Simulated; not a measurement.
## (ZnSe)11/(ZnTe)5 zinc blende (110) superlattice on InP

A (110) superlattice of 11 layers of ZnSe and 5 of ZnTe (both in the zinc blende type), in-plane lattice that of InP; the cell holds Zn16Se11Te5.

Calculation: PBE (plane waves to 420 eV, PAW). No spin–orbit coupling; with elements this heavy it can move edges by tenths of an eV. Its k-point mesh 6×4×1, Fermi–Dirac width 0.01 eV.

The period comes out as 32.97 Å and the in-plane lattice vector comes out as 4.215 Å. The PBE gap of the superlattice over the mesh and listed points off it is 0.32 eV.

```yaml
crystal:
  lattice:
    - [4.21475, 0.00000, 0.00000]
    - [0.00000, 5.95575, 0.00000]
    - [0.00000, 0.00000, 32.96598]
  atoms:
    - { symbol: Zn, position: [0.00000, 0.01254, 0.00101] }
    - { symbol: Se, position: [0.50000, 0.24817, 0.00008] }
    - { symbol: Zn, position: [0.50000, 0.51000, 0.05964] }
    - { symbol: Se, position: [0.00000, 0.75020, 0.06016] }
    - { symbol: Zn, position: [0.00000, 0.00855, 0.12010] }
    - { symbol: Se, position: [0.50000, 0.25068, 0.11966] }
    - { symbol: Zn, position: [0.50000, 0.50771, 0.17982] }
    - { symbol: Se, position: [0.00000, 0.75008, 0.17996] }
    - { symbol: Zn, position: [0.00000, 0.00773, 0.23997] }
    - { symbol: Se, position: [0.50000, 0.25002, 0.23988] }
    - { symbol: Zn, position: [0.50000, 0.50759, 0.29995] }
    - { symbol: Se, position: [0.00000, 0.74987, 0.29995] }
    - { symbol: Zn, position: [0.00000, 0.00773, 0.35993] }
    - { symbol: Se, position: [0.50000, 0.25002, 0.36001] }
    - { symbol: Zn, position: [0.50000, 0.50771, 0.42008] }
    - { symbol: Se, position: [0.00000, 0.75008, 0.41993] }
    - { symbol: Zn, position: [0.00000, 0.00855, 0.47980] }
    - { symbol: Se, position: [0.50000, 0.25068, 0.48024] }
    - { symbol: Zn, position: [0.50000, 0.51000, 0.54026] }
    - { symbol: Se, position: [0.00000, 0.75020, 0.53974] }
    - { symbol: Zn, position: [0.00000, 0.01254, 0.59888] }
    - { symbol: Se, position: [0.50000, 0.24817, 0.59981] }
    - { symbol: Zn, position: [0.50000, 0.48164, 0.66251] }
    - { symbol: Te, position: [0.00000, 0.74766, 0.66398] }
    - { symbol: Zn, position: [0.00000, 0.98420, 0.73213] }
    - { symbol: Te, position: [0.50000, 0.24710, 0.73154] }
    - { symbol: Zn, position: [0.50000, 0.48412, 0.79995] }
    - { symbol: Te, position: [0.00000, 0.74587, 0.79995] }
    - { symbol: Zn, position: [0.00000, 0.98420, 0.86777] }
    - { symbol: Te, position: [0.50000, 0.24710, 0.86835] }
    - { symbol: Zn, position: [0.50000, 0.48164, 0.93739] }
    - { symbol: Te, position: [0.00000, 0.74766, 0.93592] }
```
